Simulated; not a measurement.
# Response to strain in PtS2

Consider PtS2 in the CdI2 type structure (space group P-3m1, No. 164; a = 3.560 Å, c = 4.382 Å; layered; relaxed with 0.1 eV smearing).

Strains are applied to the cell and any free atomic positions relax.

Method: PBEsol-D3(BJ), spin-orbit coupling left out. This level overbinds the layers: the relaxed c is far shorter than in real PtS2, and the bands overlap, so the energies belong to this collapsed, metallic cell.

Candidates:
(a) isotropic strain −1.00 %
(b) isotropic strain −2.50 %
(c) isotropic strain −0.50 %

Notes on the quantities. energy relative to the base: free energy F.

### Question
Roughly how far, in meV/atom, does each strain raise the energy above that of the relaxed, unstrained cell? List the highest first.

### Answer
(b) isotropic strain −2.50 % (+33 meV/atom), (a) isotropic strain −1.00 % (+5.0 meV/atom), (c) isotropic strain −0.50 % (+1.2 meV/atom)

Whether these cells are dynamically stable was not tested. All final runs are without spin polarisation.
